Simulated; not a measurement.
Subject: the formation energy of CdTe (rock salt, Fm-3m) from the elements. Reaction: Te (P3₁21) + Cd (hcp) → CdTe (rock salt). Negative: the products are lower in energy. The value is per atom of the solid.

CdTe (rock salt, Fm-3m), 2 atoms in the cell; this is a structure built by hand that this text hasn't matched to a measured one; metallic (partly filled levels) with PBE, k-point mesh 10×10×10 on the run's own vectors.
```
CdTe
1.0
    0.00000     3.01174     3.01174
    3.01174     0.00000     3.01174
    3.01174     3.01174     0.00000
Te Cd
1 1
Direct
  0.00000   0.00000   0.00000
  0.50000   0.50000   0.50000
```

Te (P3₁21), 3 atoms in the cell, k-point mesh 12×12×6 on the run's own vectors. Conventional cell: a = 4.316 Å, b = 4.316 Å, c = 5.967 Å, α = 90.00°, β = 90.00°, γ = 120.00°.

Cd (hcp, P6₃/mmc), 2 atoms in the cell, k-point mesh 24×24×10 on the run's own vectors. Conventional cell: a = b = 2.984 Å, c = 5.537 Å, α = β = 90.00°, γ = 120.00°.

All numbers come from an electronic-structure code, plane waves with PAW, the program's default PAW set, cutoff 420 eV, 500 eV for r2SCAN. The structures are at rest with PBE+D3(BJ); other levels are single points on them. Neutral cells; Fermi-Dirac smearing of at most 0.10 eV in the solids, energies taken to zero width. The lattices are those relaxed with PBE+D3(BJ), so at other levels the solids can be strained, which adds to the spread. A dispersion term (D3(BJ), or D4 for r2SCAN) was computed beside these levels and is taken off wherever the name lacks it. Static lattices, no vibrational contributions. The runs are scalar-relativistic, without spin-orbit coupling.

### Question
Give the value at the level PBE.

### Answer
-0.29 eV/atom, for Te (P3₁21) + Cd (hcp) → CdTe (rock salt).

### Question
How does the value move with the functional?

### Answer
```tsv
Level	value (eV/atom)	less PBE
PBE+D3(BJ)	-0.28	0.01
r2SCAN+D4	-0.42	-0.13
```

The levels shown span 0.14 eV/atom, from r2SCAN+D4 (-0.42) to PBE+D3(BJ) (-0.28).
